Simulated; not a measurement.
Consider the following.

```
CELL_PARAMETERS angstrom
      4.50720     0.00000     0.00000
      0.00000     4.50720     0.00000
      0.00000     0.00000     3.04445
ATOMIC_POSITIONS crystal
  V  0.00000 0.00000 0.00000
  V  0.50000 0.50000 0.50000
  O  0.29964 0.29964 0.00000
  O  0.70036 0.70036 0.00000
  O  0.20036 0.79964 0.50000
  O  0.79964 0.20036 0.50000
```

Space group of this cell: P4_2/mnm, rutile. The cell is taken as given; by PBE+U its mean pressure is -3.9 GPa.

Signs of the converged moments (0: under 0.4 μB), in the order of the atoms: − − 0 0 0 0.

Imposed collinear ferromagnetic reference state. Couplings at constrained moments on a 6×6×8 mesh, U_eff V 3.25 eV. Fermi-Dirac width 0.05 eV. Tables hold the largest couplings alone.

J is given for unit vectors with both (i,j) and (j,i) in the sum; positive is ferromagnetic.

Problem. Give the site moments and the largest exchange couplings that the program with PBE+U yields.

Solution. Moments (μB, in spheres of 0.41 times each site's shortest bond): V1 -0.87, V2 -0.87.

| site | partner | distance (Å) | neighbours | J (meV) |
|---|---|---|---|---|
| V1 | V1 | 3.04 | 2 | 1.83 |
| V2 | V2 | 3.04 | 2 | 1.83 |
| V1 | V2 | 3.53 | 8 | 1.22 |
| V1 | V1 | 6.09 | 2 | -0.17 |
| V2 | V2 | 6.09 | 2 | -0.17 |
| V1 | V1 | 6.37 | 2 | -0.44 |
| V2 | V2 | 6.37 | 2 | -0.44 |

Problem. What do the couplings say of this order and of its ordering temperature?

Solution. The imposed order is stable against small rotations, though it was not shown to be the lowest; its couplings give 63 K (Tyablikov) and 95 K (mean field) for classical moments. These temperatures belong to the PBE+U ferromagnet alone: real rutile VO2 is a paramagnetic metal, and on cooling it turns into a non-magnetic monoclinic phase before any such order could set in.
